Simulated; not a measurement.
Step 1 of the relaxation of P vacancy (broken-bond start) in zinc-blende InP, charge +1: positions (Å) and forces (eV/Å). Level of theory: PBE, PAW (plane waves to 420 eV). 2×2×2 shifted k-points, no spin polarisation. The relaxation began from host sites, with small random moves and one In neighbour pushed 0.95 Å away from the vacancy. Other starts of this defect can end lower.

```
63
Lattice="11.9200 0.0000 0.0000 0.0000 0.0000 -11.9200 0.0000 11.9200 0.0000" Properties=species:S:1:pos:R:3:forces:R:3 pbc="T T T"
In     0.0050    -0.0067    -0.0033    0.1543   -0.0528    0.0548
In    -0.5155     2.4749    -3.5535    0.4508    0.2676    1.1868
In     3.0088     2.9349     0.0271   -0.1981    0.5327   -0.0861
In     2.9801     0.0084    -2.9832    0.0374   -0.2843    0.3037
P      1.4939     1.4834    -4.4653    0.5454   -0.2849   -0.4271
P      4.4683     1.4946    -1.4824   -0.0439   -0.0203   -0.2525
P      4.4619     4.4670    -4.4724   -0.1488   -0.0600    0.1656
In    -0.0244     5.9656     0.0545    0.4344   -0.0137   -0.4411
In    -0.0052     8.9404    -2.9873    0.1101    0.0040    0.1136
In     2.9733     8.9384    -0.0058    0.0784   -0.0243    0.0547
In     2.9358     5.9913    -3.0058    0.2310   -0.4056    0.6322
P      1.4872    10.4326    -1.4819    0.0125    0.0096   -0.1869
P      1.4982     7.4493    -4.4736   -0.3839    0.1123   -0.1085
P      4.4749     7.4566    -1.4936   -0.1305   -0.1169   -0.0115
P      4.4640    10.4325    -4.4762    0.0559    0.0878    0.0485
In    -0.0020     0.0087    -5.9587    0.0146   -0.3664   -0.3179
In    -0.0061     2.9863    -8.9420    0.1005   -0.0010    0.0294
In     2.9772     2.9729    -5.9648    0.0672    0.2245   -0.1345
In     2.9774    -0.0086    -8.9402    0.1280   -0.0365    0.0636
P      1.4963     4.4662    -7.4551   -0.1389   -0.0078    0.1130
P      1.4938     1.4896   -10.4219   -0.2118    0.0190   -0.0937
P      4.4709     1.4866    -7.4417   -0.0524   -0.0008   -0.0891
P      4.4696     4.4782   -10.4336   -0.0329   -0.0691    0.0468
In    -0.0083     5.9635    -5.9596    0.2982    0.0221   -0.2541
In    -0.0030     8.9337    -8.9343    0.0463    0.0642   -0.0115
In     2.9874     8.9437    -5.9565    0.0238    0.0128   -0.1473
In     2.9816     5.9551    -8.9327   -0.0296    0.0584   -0.0881
P      1.4856    10.4337    -7.4431   -0.0526   -0.0398    0.0082
P      1.4821     7.4458   -10.4293    0.1443    0.0456    0.0895
P      4.4639     7.4519    -7.4564    0.0607   -0.0172    0.1048
P      4.4715    10.4248   -10.4228   -0.0220    0.0499   -0.0940
In     5.9580     0.0048    -0.0074    0.0571   -0.1299    0.1867
In     5.9570     2.9715    -2.9805    0.0495    0.1417    0.0092
In     8.9349     2.9792    -0.0074   -0.1145    0.1858    0.0288
In     8.9376    -0.0079    -2.9764   -0.3046   -0.2350    0.0801
P      7.4488     4.4744    -1.4822   -0.0091   -0.0687   -0.1057
P      7.4581     1.4900    -4.4740   -0.0150   -0.0136    0.0711
P     10.4228     1.4847    -1.4910   -0.1101   -0.1569    0.1376
P     10.4297     4.4695    -4.4790   -0.4138    0.7333   -0.3436
In     5.9553     5.9584     0.0075    0.0064    0.0916   -0.0696
In     5.9571     8.9339    -2.9859   -0.0183    0.0650    0.0486
In     8.9385     8.9406    -0.0089   -0.0686    0.0195    0.1565
In     8.9446     5.9550    -2.9741   -0.1806    0.0707    0.2442
P      7.4435    10.4260    -1.4947   -0.0038    0.0332   -0.0371
P      7.4532     7.4497    -4.4616    0.0775   -0.0645   -0.0988
P     10.4372     7.4502    -1.4847    0.0794   -0.1586   -0.1147
P     10.4275    10.4295    -4.4614    0.0605    0.0755   -0.0704
In     5.9641     0.0017    -5.9678    0.0391   -0.0723   -0.0058
In     5.9601     2.9888    -8.9380   -0.0464   -0.0589   -0.0240
In     8.9424     2.9854    -5.9532   -0.3787    0.0163   -0.4192
In     8.9392     0.0032    -8.9316   -0.0233   -0.0797   -0.1110
P      7.4463     4.4627    -7.4537    0.0662    0.0556    0.0957
P      7.4555     1.4971   -10.4294   -0.0218   -0.0572   -0.0289
P     10.4246     1.4947    -7.4555    0.0722    0.0497    0.1140
P     10.4366     4.4698   -10.4361   -0.1139   -0.2510    0.0145
In     5.9558     5.9599    -5.9520    0.0186    0.0705   -0.1083
In     5.9639     8.9433    -8.9326   -0.0247   -0.0258   -0.0334
In     8.9470     8.9440    -5.9559   -0.1052   -0.0137   -0.0446
In     8.9435     5.9520    -8.9424   -0.1441    0.0960    0.0009
P      7.4560    10.4277    -7.4563    0.0009    0.0171    0.1055
P      7.4426     7.4513   -10.4251    0.1122   -0.0192   -0.0350
P     10.4220     7.4469    -7.4527    0.0140   -0.0359    0.0826
P     10.4381    10.4334   -10.4319   -0.1053    0.0106    0.0032
```

The cell's energy here lies 0.73 eV above the relaxed end, reached after 17 steps.
